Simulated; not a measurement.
Computed with PBE (plane waves to 420 eV, PAW).

Host crystal: rock-salt TiC, a metal or without a clear band gap (PBE).

Electrostatic potential energy of an electron, averaged over planes parallel to the surface, in eV from the Fermi level, for OH on the 1x1 (100) surface of rock-salt TiC (cut with top plane C + Ti), one in a 1x1 cell, started at the site 'top Ti':

(z (Å), V (eV)): (5.10, 4.50); (5.38, 4.50); (5.67, 4.50); (5.95, 4.50); (6.23, 4.50); (6.52, 4.49); (6.80, 4.47); (7.08, 4.43); (7.37, 4.35); (7.65, 4.18); (7.93, 3.82); (8.22, 3.06); (8.50, 1.42); (8.78, -2.52); (9.07, -9.79); (9.35, -15.88); (9.63, -16.06); (9.92, -11.02); (10.20, -5.11); (10.48, -1.23); (10.77, -1.31); (11.05, -5.82); (11.33, -12.89); (11.62, -17.27); (11.90, -15.25); (12.18, -8.69); (12.47, -2.69); (12.75, -0.23); (13.03, -2.11); (13.32, -8.24); (13.60, -15.11); (13.88, -17.11); (14.17, -12.86); (14.45, -6.05); (14.73, -0.98); (15.02, 0.55); (15.30, -1.81); (15.58, -8.97); (15.87, -15.56); (16.15, -16.05); (16.43, -11.38); (16.72, -5.66); (17.00, -0.35); (17.28, 2.91); (17.57, 1.81); (17.85, -0.68); (18.13, -1.69); (18.42, -1.00); (18.70, 2.61); (18.98, 4.91); (19.27, 5.54); (19.55, 5.77); (19.83, 5.85); (20.12, 5.88); (20.40, 5.90); (20.68, 5.90); (20.97, 5.90); (21.25, 5.90); (21.53, 5.90); (21.82, 5.90); (22.10, 5.90); (22.38, 5.90); (22.67, 5.90); (22.95, 5.90)

Set-up: 10 atoms, 6.6 Å thick at the start under the adsorbate (thin: gaps and levels are the slab's own); mesh 10x10x1; 0.1 eV smearing; dipole correction on; 4 atoms held, the rest relaxed; held to the start's symmetry, so lower structures may exist; spin-polarised, no spin-orbit, no U, no dispersion correction. The starting moment vanished. At the end it is bonded to Ti. In PBE it is, or lies within 0.03 eV of, the lowest of the starts that converged.

Q: The surface cell has an area of 9.39 Å². What dipole along the normal does the step between the two vacuum levels imply?

A: the top vacuum level lies 1.40 eV above the bottom one; p = −ε₀ A ΔV (ε₀ = 0.005526 e/(V·Å)) gives -0.07 e·Å a cell.
